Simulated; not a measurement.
# One base run on CdI₂ (P-3m1, 12 atoms in the cell) and variants with one or more settings moved

```xyz
12
Lattice="4.2219 0.0000 0.0000 -2.1110 3.6563 0.0000 0.0000 0.0000 28.6704" Properties=species:S:1:pos:R:3 pbc="T T T"
Cd     0.0000     0.0000     0.0000
Cd     2.1110     1.2188    21.5014
Cd     0.0000     2.4375     7.1690
Cd     0.0000     0.0000    14.3352
I      0.0000     0.0000     8.8640
I      0.0000     0.0000    19.8064
I      2.1110     1.2188    12.6465
I      0.0000     2.4375    16.0239
I      0.0000     2.4375    23.1981
I      2.1110     1.2188     5.4723
I      2.1110     1.2188    26.9817
I      0.0000     2.4375     1.6887
```

Base run A: the program with PBE, PAW files, self-consistent single point.

Its settings: basis.ecutwfc = 420 eV; kpoints.mp_grid.grid = 5 5 1; hamiltonian.xc = pbe; hamiltonian.pseudopotentials = {kind: paw} (the program's default PAW files); scf.occupations.method = fixed.

The starting cell comes from a database of computed structures (which also holds hypothetical and non-ambient phases and stackings), without a prior relaxation at this level. Its lattice was rescaled by a random factor within 2.5 % of one. Spin-orbit coupling is off except in run E. The program's pressure includes its estimate of the finite-basis (Pulay) stress. Another mesh or the band path of this cell gives a smaller gap, so this value is not converged in the mesh.

ΔF is the free energy per atom less that of run A. A dash stands where there is no value to compare (another energy zero or no entropy term, no result, no spin, no clean gap, or a mesh too coarse for one). Absolute energies have different zeros for different potentials, functionals, Hubbard and dispersion terms and are not compared across them.

Run A gave: pressure (GPa) 2.31; largest force (eV/Å) 0.353; gap on the mesh (eV) 2.540; k-points 5.

Runs:
- B: kpoints.mp_grid.grid: 5 5 1 → 7 7 1
- C: crystal.symmetry.detect: default → false
- D: scf.convergence.dr2_threshold: default (1e-07 eV) → 0.1 eV
- E: hamiltonian.xc: pbe → lda; hamiltonian.pseudopotentials: {kind: paw} (the program's default PAW files) → {kind: paw_fr}; magnetization.noncollinear: default → true; magnetization.spin_orbit: default → true [LDA (PW92) with spin-orbit coupling, on PAW files made with PBE]
- F: kpoints.mp_grid.grid: 5 5 1 → 3 3 1
- G: scf.mixing.preconditioner: default (the program chose Resta) → kerker
- H: scf.mixing.algorithm: default (the program chose MSR1) → anderson; scf.mixing.ndim: default → 12
- I: scf.mixing.algorithm: default (the program chose MSR1) → anderson; scf.mixing.beta: default → 0.02

### Question
What does run E change against A?

### Answer
The pressure goes from 2.31 to -1.13 GPa, the largest force goes from 0.353 to 0.081 eV/Å and the gap on the mesh goes from 2.540 to 2.002 eV.

### Question
What does run F change against A?

### Answer
The free energy rises by 46.1 meV/atom, the pressure goes from 2.31 to 2.86 GPa, the largest force moves little (0.353 to 0.350 eV/Å) and the gap on the mesh goes from 2.540 to 2.607 eV.

```json
[
 {"run": "A", "ΔF (meV/atom)": "0.00", "pressure (GPa)": "2.31", "largest force (eV/Å)": "0.353", "gap on the mesh (eV)": "2.540", "k-points": "5"},
 {"run": "B", "ΔF (meV/atom)": "-1.84", "pressure (GPa)": "2.27", "largest force (eV/Å)": "0.354", "gap on the mesh (eV)": "2.452", "k-points": "8"},
 {"run": "C", "ΔF (meV/atom)": "0.00", "pressure (GPa)": "2.31", "largest force (eV/Å)": "0.353", "gap on the mesh (eV)": "2.540", "k-points": "13"},
 {"run": "D", "ΔF (meV/atom)": "0.17", "pressure (GPa)": "2.30", "largest force (eV/Å)": "0.360", "gap on the mesh (eV)": "2.546", "k-points": "5"},
 {"run": "E", "ΔF (meV/atom)": "–", "pressure (GPa)": "-1.13", "largest force (eV/Å)": "0.081", "gap on the mesh (eV)": "2.002", "k-points": "5"},
 {"run": "F", "ΔF (meV/atom)": "46.1", "pressure (GPa)": "2.86", "largest force (eV/Å)": "0.350", "gap on the mesh (eV)": "2.607", "k-points": "3"},
 {"run": "G", "ΔF (meV/atom)": "0.00", "pressure (GPa)": "2.31", "largest force (eV/Å)": "0.353", "gap on the mesh (eV)": "2.540", "k-points": "5"},
 {"run": "H", "ΔF (meV/atom)": "0.00", "pressure (GPa)": "2.31", "largest force (eV/Å)": "0.353", "gap on the mesh (eV)": "2.540", "k-points": "5"},
 {"run": "I", "ΔF (meV/atom)": "0.00", "pressure (GPa)": "2.31", "largest force (eV/Å)": "0.353", "gap on the mesh (eV)": "2.540", "k-points": "5"}
]
```

Keys are those of the program.
